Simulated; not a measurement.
PBE against r2SCAN: Cs2AgBiBr6, pressure −2 GPa

Take Cs$_{2}$AgBiBr$_{6}$ (space group Fm-3m, No. 225; a = 11.477 Å) as the base.

(Cell as relaxed with PBE.)

Levels (PAW, earlier PAW set): PBE (420 eV, scalar-relativistic without spin-orbit coupling); r2SCAN (500 eV, no spin-orbit coupling).

Each level relaxes its own structure.

```json
[
 {"base": "volume per atom", "PBE": "37.79 Å³", "r2SCAN": "36.49 Å³"},
 {"base": "lattice parameter a", "PBE": "21.688 bohr", "r2SCAN": "21.437 bohr"},
 {"base": "band gap", "PBE": "1.33 eV", "r2SCAN": "1.67 eV"}
]
```

Modification: a negative pressure, −2 GPa.

| quantity | PBE | r2SCAN |
|---|---|---|
| electron mass | 0.32 mₑ along k, 0.28 mₑ across (at L) | 0.35 mₑ along k, 0.28 mₑ across (at L) |
| lattice parameter a | 22.888 bohr | 22.273 bohr |
| smallest direct gap | 2.21 eV | 2.72 eV |

PBE's lattice parameter a lies 0.615 bohr above r2SCAN's (2.8 %); PBE's smallest direct gap lies 0.51 eV below r2SCAN's. Neither level is exact; r2SCAN is the comparison here, not a measurement.

Spin-orbit coupling, missing from the scalar runs, can matter with Bi. Load acts through the strain it causes; cell and atoms are relaxed under it. Masses are band curvatures over ±0.01 Å⁻¹ around the edge. Along k means along the line from Γ to the band edge. No phonon test of stability was made.
